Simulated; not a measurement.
The starting structures come from a database of crystals and need not be the phases stable at ambient conditions.

**Evanescent states of K$_{3}$H$_{5}$Pt (P4/mbm, not sure to be the ambient phase, 18 atoms a cell, 16.7 Å³ an atom) along the normal of (100)**

These are r2SCAN (plane waves, PAW) values and carry that method's errors.

No gap correction and no spin-orbit coupling.

Energies count from the valence-band top; κ is the least over a 6×4 mesh across the current.

```json
[
 {"E (eV)": "0.09", "κ (1/Å)": "0.171", "where": "off Γ"},
 {"E (eV)": "0.26", "κ (1/Å)": "0.264", "where": "off Γ"},
 {"E (eV)": "0.42", "κ (1/Å)": "0.310", "where": "off Γ"},
 {"E (eV)": "0.59", "κ (1/Å)": "0.340", "where": "off Γ"},
 {"E (eV)": "0.77", "κ (1/Å)": "0.359", "where": "off Γ"},
 {"E (eV)": "0.94", "κ (1/Å)": "…", "where": "off Γ"},
 {"E (eV)": "1.10", "κ (1/Å)": "…", "where": "off Γ"},
 {"E (eV)": "1.27", "κ (1/Å)": "…", "where": "off Γ"},
 {"E (eV)": "1.45", "κ (1/Å)": "…", "where": "off Γ"},
 {"E (eV)": "1.61", "κ (1/Å)": "…", "where": "off Γ"},
 {"E (eV)": "1.78", "κ (1/Å)": "…", "where": "off Γ"},
 {"E (eV)": "1.96", "κ (1/Å)": "…", "where": "off Γ"},
 {"E (eV)": "2.12", "κ (1/Å)": "…", "where": "off Γ"},
 {"E (eV)": "2.29", "κ (1/Å)": "…", "where": "off Γ"},
 {"E (eV)": "2.46", "κ (1/Å)": "0.359", "where": "off Γ"},
 {"E (eV)": "2.63", "κ (1/Å)": "0.346", "where": "off Γ"},
 {"E (eV)": "2.81", "κ (1/Å)": "0.329", "where": "off Γ"},
 {"E (eV)": "2.98", "κ (1/Å)": "0.292", "where": "off Γ"},
 {"E (eV)": "3.15", "κ (1/Å)": "0.242", "where": "off Γ"},
 {"E (eV)": "3.31", "κ (1/Å)": "0.168", "where": "off Γ"}
]
```

Question: What belongs in the gaps?

Answer: 
- 0.94, κ (1/Å): 0.373
- 1.10, κ (1/Å): 0.382
- 1.27, κ (1/Å): 0.388
- 1.45, κ (1/Å): 0.390
- 1.61, κ (1/Å): 0.391
- 1.78, κ (1/Å): 0.389
- 1.96, κ (1/Å): 0.384
- 2.12, κ (1/Å): 0.378
- 2.29, κ (1/Å): 0.370
